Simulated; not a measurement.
The structure below was relaxed with PBEsol/PAW, no spin-orbit coupling.

Space group R-3c, hexagonal axes (No. 167); a = b = 6.086 Å, c = 25.245 Å, α = β = 90.00°, γ = 120.00°

```tsv
atom	site	symmetry	x	y	z
Al	12c	3.	0.0000	0.0000	0.1346
Cl	18e	.2	0.3467	0.3467	0.2500
```

Problem. Write out a cell with all atoms.

Solution. 
```
Al2Cl3
1.0
    6.08619     0.00000     0.00000
   -3.04310     5.27080     0.00000
    0.00000     0.00000    25.24526
Al Cl
12 18
Direct
  0.66667   0.33333   0.19877
  0.33333   0.66667   0.30123
  0.66667   0.33333   0.46790
  0.00000   0.00000   0.36544
  0.33333   0.66667   0.53210
  0.00000   0.00000   0.63456
  0.33333   0.66667   0.80123
  0.66667   0.33333   0.69877
  0.00000   0.00000   0.86544
  0.66667   0.33333   0.96790
  0.00000   0.00000   0.13456
  0.33333   0.66667   0.03210
  0.68006   0.66667   0.41667
  0.33333   0.01340   0.41667
  0.98660   0.31994   0.41667
  0.65327   0.00000   0.25000
  0.00000   0.65327   0.25000
  0.34673   0.34673   0.25000
  0.34673   0.00000   0.75000
  0.00000   0.34673   0.75000
  0.65327   0.65327   0.75000
  0.31994   0.33333   0.58333
  0.66667   0.98660   0.58333
  0.01340   0.68006   0.58333
  0.01340   0.33333   0.08333
  0.66667   0.68006   0.08333
  0.31994   0.98660   0.08333
  0.98660   0.66667   0.91667
  0.33333   0.31994   0.91667
  0.68006   0.01340   0.91667
```
This is the conventional cell.

Whether these cells are dynamically stable was not tested. The final runs are not spin-polarised. The cell was made from Al2O3 by this change: O → Cl; the result is a hypothetical phase, not in the database extracts checked. Al2Cl3 changed shape or symmetry markedly on relaxing and may have left the parent's structure type.
